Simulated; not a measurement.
Results of r²SCAN+rVV10 (PAW) for Nb2O5 (C2/m, No. 12, 7 atoms in the cell; start mp-1595).

Run with plane-wave cutoff 560 eV, 10×10×8 k mesh (along the axes of the cell as run), Fermi–Dirac smearing 0.01 eV, no spin polarisation, scalar-relativistic PAW data made under PBE.

Cell (relaxed at this level):

```cif
data_Nb2O5
_chemical_formula_sum 'Nb2 O5'
_space_group_name_H-M_alt 'P 1'
_space_group_IT_number 1
_cell_length_a 6.71510
_cell_length_b 6.71510
_cell_length_c 3.96702
_cell_angle_alpha 90.686
_cell_angle_beta 90.686
_cell_angle_gamma 33.021
loop_
_space_group_symop_operation_xyz
  'x, y, z'
loop_
_atom_site_label
_atom_site_type_symbol
_atom_site_fract_x
_atom_site_fract_y
_atom_site_fract_z
_atom_site_occupancy
Nb1 Nb 0.85360 0.85360 0.93401 1
Nb2 Nb 0.14640 0.14640 0.06599 1
O1 O 0.85087 0.85087 0.48589 1
O2 O 0.14913 0.14913 0.51411 1
O3 O 0.00000 0.00000 0.00000 1
O4 O 0.68476 0.68476 0.00374 1
O5 O 0.31524 0.31524 0.99626 1
```

### Question
Estimate the band gap and Γ–Γ gap that the calculation returns.

### Answer

* **band gap**: 2.69 eV (on the SCF k mesh)
* **Γ–Γ gap**: 3.68 eV

Note: the relaxation could not lower the start's symmetry, so the cell can be a saddle point above a distorted one.

Spin–orbit coupling is not included.

A start named mp-… is a Materials Project structure, which need not be a measured phase.
